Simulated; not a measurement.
Cell A: Ga2O3 (C2/m), 10 atoms in the cell, k-point mesh 12×6×12 on the run's own vectors.
Space group C2/m (No. 12); a = 12.4549 Å, b = 3.0832 Å, c = 5.8773 Å, α = γ = 90.00°, β = 103.70°

| atom | site | symmetry | x | y | z |
|---|---|---|---|---|---|
| Ga | 4i | m | 0.1585 | 0.5000 | 0.3142 |
| Ga | 4i | m | 0.0899 | 0.0000 | 0.7948 |
| O | 4i | m | 0.4960 | 0.0000 | 0.2567 |
| O | 4i | m | 0.1737 | 0.0000 | 0.5643 |
| O | 4i | m | 0.1635 | 0.0000 | 0.1092 |
(The calculation used a cell of 10 atoms; values per cell refer to that cell.)

Cell B: TiO2 (rutile, P4₂/mnm), 6 atoms in the cell; spin state with PBE: run without spin, k-point mesh 12×8×8 on the run's own vectors.
```
TiO2
1.0
    0.00000     0.00000     2.96385
    4.64333     0.00000     0.00000
    0.00000     4.64333     0.00000
Ti O
2 4
Cartesian
  2.32166   2.32166   0.00000
  0.00000   0.00000   1.48193
  3.22652   3.22652   1.48193
  1.41681   1.41681   1.48193
  3.73847   0.90485   0.00000
  0.90485   3.73847   0.00000
```

Cell C: In2O3 (bixbyite, Ia-3), 40 atoms in the cell, k-point mesh 5×5×5 on the run's own vectors.
```cif
data_In16O24
_chemical_formula_sum 'In16 O24'
_space_group_name_H-M_alt 'P 1'
_space_group_IT_number 1
_cell_length_a 8.90804
_cell_length_b 8.90804
_cell_length_c 8.90804
_cell_angle_alpha 109.471
_cell_angle_beta 109.471
_cell_angle_gamma 109.471
loop_
_space_group_symop_operation_xyz
  'x, y, z'
loop_
_atom_site_label
_atom_site_type_symbol
_atom_site_fract_x
_atom_site_fract_y
_atom_site_fract_z
_atom_site_occupancy
In1 In 0.53373 0.75000 0.28373 1
In2 In 0.46627 0.25000 0.71627 1
In3 In 0.96627 0.25000 0.21627 1
In4 In 0.03373 0.75000 0.78373 1
In5 In 0.28373 0.53373 0.75000 1
In6 In 0.71627 0.46627 0.25000 1
In7 In 0.21627 0.96627 0.25000 1
In8 In 0.78373 0.03373 0.75000 1
In9 In 0.75000 0.28373 0.53373 1
In10 In 0.25000 0.71627 0.46627 1
In11 In 0.25000 0.21627 0.96627 1
In12 In 0.75000 0.78373 0.03373 1
In13 In 0.50000 0.00000 0.00000 1
In14 In 0.00000 0.50000 0.00000 1
In15 In 0.50000 0.50000 0.50000 1
In16 In 0.00000 0.00000 0.50000 1
O1 O 0.77214 0.54446 0.53617 1
O2 O 0.22786 0.45554 0.46383 1
O3 O 0.99171 0.95554 0.72768 1
O4 O 0.00829 0.04446 0.27232 1
O5 O 0.50829 0.23597 0.96383 1
O6 O 0.49171 0.76403 0.03617 1
O7 O 0.72786 0.26403 0.77232 1
O8 O 0.27214 0.73597 0.22768 1
O9 O 0.53617 0.77214 0.54446 1
O10 O 0.46383 0.22786 0.45554 1
O11 O 0.72768 0.99171 0.95554 1
O12 O 0.27232 0.00829 0.04446 1
O13 O 0.96383 0.50829 0.23597 1
O14 O 0.03617 0.49171 0.76403 1
O15 O 0.77232 0.72786 0.26403 1
O16 O 0.22768 0.27214 0.73597 1
O17 O 0.54446 0.53617 0.77214 1
O18 O 0.45554 0.46383 0.22786 1
O19 O 0.95554 0.72768 0.99171 1
O20 O 0.04446 0.27232 0.00829 1
O21 O 0.23597 0.96383 0.50829 1
O22 O 0.76403 0.03617 0.49171 1
O23 O 0.26403 0.77232 0.72786 1
O24 O 0.73597 0.22768 0.27214 1
```

Cell D: SnO2 (rutile, P4₂/mnm), 6 atoms in the cell, k-point mesh 10×8×8 on the run's own vectors.
```cif
data_O4Sn2
_chemical_formula_sum 'Sn2 O4'
_space_group_name_H-M_alt 'P 1'
_space_group_IT_number 1
_cell_length_a 3.23824
_cell_length_b 4.82718
_cell_length_c 4.82718
_cell_angle_alpha 90.000
_cell_angle_beta 90.000
_cell_angle_gamma 90.000
loop_
_space_group_symop_operation_xyz
  'x, y, z'
loop_
_atom_site_label
_atom_site_type_symbol
_atom_site_fract_x
_atom_site_fract_y
_atom_site_fract_z
_atom_site_occupancy
Sn1 Sn 0.50000 0.50000 0.50000 1
Sn2 Sn 0.00000 0.00000 0.00000 1
O1 O 0.50000 0.19342 0.80658 1
O2 O 0.50000 0.80658 0.19342 1
O3 O 0.00000 0.69342 0.69342 1
O4 O 0.00000 0.30658 0.30658 1
```

Cell E: ZrO2 (P2₁/c), 12 atoms in the cell, k-point mesh 8×8×6 on the run's own vectors.
```xyz
12
Lattice="5.1895 0.0000 -0.0120 0.0000 5.2421 0.0000 -0.8921 0.0000 5.3037" Properties=species:S:1:pos:R:3 pbc="T T T"
Zr     3.0537     5.0125     4.1811
Zr     1.2437     0.2296     1.1106
Zr     0.7977     2.3915     3.7625
Zr     3.4997     2.8506     1.5292
O     -0.4210     0.9102     4.5073
O      4.7184     4.3319     0.7844
O      4.2724     3.5313     3.4363
O      0.0251     1.7109     1.8554
O      2.8273     1.3459     0.1232
O      1.4701     3.8962     5.1685
O      1.9162     3.9670     2.5167
O      2.3813     1.2751     2.7750
```

Cell F: ZnO (wurtzite, P6₃mc), 4 atoms in the cell, k-point mesh 12×12×8 on the run's own vectors.
ZnO is modelled in the hexagonal space group P6₃mc (No. 186), the wurtzite structure, Pearson symbol hP4. Cell: a = 3.2794 Å, b = 3.2794 Å, c = 5.2936 Å, α = 90.00°, β = 90.00°, γ = 120.00°. Zn on 2b has 4 O at 1.999–2.007 Å (tetrahedral). O on 2b has 4 Zn at 1.999–2.007 Å (tetrahedral). (Neighbours: up to the widest gap in distance over summed covalent radii, below 1.35, at either atom; cation-cation and far metal-metal contacts left out.)

Plane-wave PAW calculations with the program, its default PAW set, cutoff 420 eV. The structures are at rest with PBE. Neutral cells; Fermi-Dirac smearing of at most 0.05 eV in the solids, energies taken to zero width. Larger cells are relaxed from a start prepared with the learned potential CHGNet, on a coarser mesh till forces fall under 0.03 eV/Å, which some starts already meet. The structures are the rest points that the relaxations reached, not proven lowest. The runs are scalar-relativistic, without spin-orbit coupling. A dispersion term ran beside these levels; it doesn't touch the electrons. Gaps are highest filled to lowest empty Kohn-Sham level on the run's k-point mesh, states of defects and surfaces included; edges off the mesh make the true gap smaller, and under 0.08 eV counts as none.

Task: Put the candidates in order of band gap (eV), lowest first, for PBE.

Result: D (0.68 (direct)), F (0.74 (direct)), C (0.94), B (1.86 (direct)), A (2.01 (indirect)), E (3.65 (indirect))
